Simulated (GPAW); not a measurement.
# Short convergence ladders for Li3N (P6/mmm, 4 atoms in the cell)

```
Li3N
1.0
    1.81587    -3.14519     0.00000
    1.81587     3.14519     0.00000
    0.00000     0.00000     3.85065
Li N
3 1
Direct
  0.33333   0.66667   0.00000
  0.66667   0.33333   0.00000
  0.00000   0.00000   0.50000
  0.00000   0.00000   0.00000
```

Base method: PBE, GPAW PAW datasets PBE (gpaw-data 1.0.1) (plane waves; GPAW).

Base settings: mode = pw; ecut = 950 eV; xc = PBE; kpts = 4 4 3; mesh shift (steps) = 0 0 0; occupations.name = fermi-dirac; occupations.width = 0.01 eV; nbands = -8; convergence.bands = -6; symmetry.symmorphic = false.

The count of work is k-points × plane waves × bands × iterations; it is no time. Core times come from one kind of shared machine, to one figure; runs under 30 s give none.

**The force threshold of a relaxation**

On Li₃N (P6mm, 4 atoms in the cell): one atom moved by 0.15 angstrom.

In this ladder: convergence.density = 1e-05 e/electron; optimizer = BFGS.

The mesh stays at the base's, so the ladder's end is converged at best in this setting alone.

Only quantities that move along the ladder and can be compared are tabulated; the gap is left out on so coarse a mesh.

| fmax | free energy less the last step's (meV/atom) | largest force left (eV/Å) | relaxation steps | core time / last (rough) |
|---|---|---|---|---|
| 0.2 eV/Å | 0.30 | 0.1626 | 5 | 0.4 |
| 0.1 eV/Å | 0.04 | 0.0526 | 6 | – |
| 0.05 eV/Å | 0.00 | 0.0118 | 7 | 0.6 |
| 0.03 eV/Å | 0.00 | 0.0118 | 7 | 0.4 |
| 0.02 eV/Å | 0.00 | 0.0118 | 7 | 0.5 |
| 0.01 eV/Å | 0.00 | 0.0017 | 8 | 0.4 |
| 0.005 eV/Å | 0.00 | 0.0017 | 8 | 0.4 |
| 0.002 eV/Å | 0.00 | 0.0017 | 8 | 0.4 |
| 0.001 eV/Å | 0.00 | 0.0006 | 19 | 1 |

Coarsest fmax that holds the free energy within 0.1 meV/atom of the last step, with all finer ones: 0.1 eV/Å; the step before is off by 0.30 meV/atom.

Coarsest fmax that holds the largest force left within 0.005 eV/Å of the last step, with all finer ones: 0.01 eV/Å, at about 0.4 of the last step's time; the step before is off by 0.011 eV/Å.

**The size of the supercell around a displaced atom**

On Li3N (P6/mmm, 8 atoms in the cell), and larger cells.

Steps: 2 x 1 x 1 supercell, one Li atom moved by 0.02 angstrom along z; 2 x 2 x 1 supercell, one Li atom moved by 0.02 angstrom along z; then the same in a 2 x 2 x 2 supercell. The meshes are 2 4 3, 2 2 3 and 2 2 2: in proportion in the plane, but the last step samples z more densely than the others, so its change may not come from size alone.

Only quantities that move along the ladder and can be compared are tabulated.

| atoms | largest change of a force by the displacement (eV/Å) | count of work / last | core time / last (rough) |
|---|---|---|---|
| 8 | 0.0351 | 0.26 | 0.2 |
| 16 | 0.0356 | 0.19 | 0.2 |
| 32 | 0.0383 | 1.0 | 1 |

Smallest size that holds the largest change of a force by the displacement within 0.002 eV/Å: not settled: the last two steps still differ by 0.0026 eV/Å, over half the tolerance, so the ladder does not show it.

On the base run: the starting cell has typed, rounded lattice constants, without a prior relaxation at this level. Its lattice was rescaled by up to half a per cent.
